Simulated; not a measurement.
MgTe, response to strain

Base system: MgTe in the wurtzite structure (space group P6_3mc, No. 186; a = 4.6089 Å, c = 7.5001 Å). Axes: x lies along a and z along c of the hexagonal cell.

Strains are applied to the cell and any free atomic positions relax.

Computed with Kohn–Sham DFT with the PBE functional, run with PAW and 420 eV plane waves, without spin-orbit coupling.

Notes on the quantities. energy relative to the base: free energy F; band gap: an upper bound: an edge found on the path is not a true extremum; the base alone; pressure: mean of the normal stresses, compression positive.

```json
[
 {"case": "base", "energy relative to the base": "0 meV/atom", "band gap": "2.37 eV", "pressure": "-0.01 GPa", "shortest interatomic distance": "281.8 pm"},
 {"case": "tensor shear ε_xz = +1.67 %", "energy relative to the base": "?", "band gap": "2.30 eV", "pressure": "-0.01 GPa", "shortest interatomic distance": "281.3 pm"},
 {"case": "tensor shear ε_xz = +1.00 %", "energy relative to the base": "+0.5 meV/atom", "band gap": "2.33 eV", "pressure": "-0.01 GPa", "shortest interatomic distance": "?"},
 {"case": "tensor shear ε_xz = +2.00 %", "energy relative to the base": "?", "band gap": "2.29 eV", "pressure": "-0.02 GPa", "shortest interatomic distance": "281.2 pm"},
 {"case": "tensor shear ε_xz = +0.33 %", "energy relative to the base": "0.0 meV/atom", "band gap": "2.36 eV", "pressure": "-0.01 GPa", "shortest interatomic distance": "281.7 pm"},
 {"case": "tensor shear ε_xz = +0.67 %", "energy relative to the base": "+0.2 meV/atom", "band gap": "2.35 eV", "pressure": "-0.01 GPa", "shortest interatomic distance": "281.5 pm"},
 {"case": "tensor shear ε_xz = +1.33 %", "energy relative to the base": "+0.8 meV/atom", "band gap": "2.32 eV", "pressure": "-0.01 GPa", "shortest interatomic distance": "281.3 pm"}
]
```

**Question.** Complete the table.

**Answer.** 
- tensor shear ε_xz = +1.67 %, energy relative to the base: +1.3 meV/atom
- tensor shear ε_xz = +1.00 %, shortest interatomic distance: 281.4 pm
- tensor shear ε_xz = +2.00 %, energy relative to the base: +1.8 meV/atom

Spin-orbit coupling, missing from the scalar runs, can matter with Te. Whether these cells are dynamically stable was not tested.
